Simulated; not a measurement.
A bare Cu wire along [110], 7 atoms a period, stretched and compressed along its axis from its relaxed period of 2.465 Å, atoms relaxed at each length.

Computed with PBE (plane waves to 420 eV, PAW). Mesh 1×1×24. No spin polarisation. One-dimensional cell, images about 11 Å apart. An idealised model, cut from the bulk lattice. Only distortions within the start's symmetry and period were free. Buckling under compression is shut out by symmetry and the short period. Energies are free energies at a Fermi–Dirac width of 0.05 eV, from the unstrained cell.

```json
[
 {"strain (%)": "-3.0", "energy (meV a period)": "+62", "axial force (nN)": "-2.81"},
 {"strain (%)": "-1.5", "energy (meV a period)": "+15", "axial force (nN)": "-1.31"},
 {"strain (%)": "0.0", "energy (meV a period)": "0", "axial force (nN)": "-0.02"},
 {"strain (%)": "+1.5", "energy (meV a period)": "+14", "axial force (nN)": "+1.16"},
 {"strain (%)": "+3.0", "energy (meV a period)": "+51", "axial force (nN)": "+2.08"},
 {"strain (%)": "+6.0", "energy (meV a period)": "+174", "axial force (nN)": "+3.10"}
]
```

The slope of the force at zero strain is 82 nN.
